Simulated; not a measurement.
Consider CsPbCl₃ in the cubic perovskite structure (space group Pm-3m, No. 221; a = 5.619 Å). Axes: x, y, z lie along the cube axes.

All numbers come from PBEsol (PAW, spin-orbit coupling left out), earlier PAW set.

Strains are applied to the cell and any free atomic positions relax.

One change was made to it. Results:

```csv
quantity,base,after
hole mass (principal values),0.18 mₑ (at R),"0.15, 0.17, 0.17 mₑ (at R)"
"pressure (mean of the normal stresses, compression positive)",0.0 kbar,6.6 kbar
```

Task: What was done to the base?
A. uniaxial strain ε_yy = −2.33 %
B. isotropic strain −1.23 %
C. isotropic strain +1.32 %

Result: A, uniaxial strain ε_yy = −2.33 %. For comparison, the hole mass in the other runs: isotropic strain +1.32 % gives 0.20 mₑ (at R); isotropic strain −1.23 % gives 0.16 mₑ (at R).

Spin-orbit coupling, missing from the scalar runs, can matter with Pb. The levels and masses belong to the bands next to the band gap. Masses are band curvatures over ±0.01 Å⁻¹ around the edge. One number stands for values within 4 % of each other. Stability against distortions was not tested. Many cubic perovskites are stable only at high temperature; tilts and polar distortions were not tested. This is not the structure that CsPbCl3 has at room temperature and ambient pressure.
